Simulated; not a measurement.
Start from Bi2TeO2 (space group I4/mmm, No. 139; a = 3.9667 Å, c = 12.6291 Å; the known layered oxytelluride Bi2O2Te, relaxed with PBEsol). Axes: x, y, z lie along a, b, c of the conventional cell.

Calculations: PBEsol (PAW, no spin-orbit coupling).

Base values:

* **Shortest interatomic distance**: 2.335 Å
* **Band gap**: zero

Modification: a pure shear with ε_xz = ε_zx = 0.0075, atoms relaxed at fixed cell.

How does this affect the largest internal atomic displacement, shortest interatomic distance, energy relative to the base and band gap?

The largest internal atomic displacement comes out as 0.020 Å; the shortest interatomic distance falls by 0.005 Å, from 2.335 Å to 2.330 Å; the energy rises by 0.4 meV/atom; the band gap stays zero.

Spin-orbit coupling, missing from the scalar runs, can matter with Bi and Te. The cells carry an imposed strain or load. Whether these cells are dynamically stable was not tested. The final runs are not spin-polarised. The zero gap is PBEsol's: the real compound is a narrow-gap semiconductor.
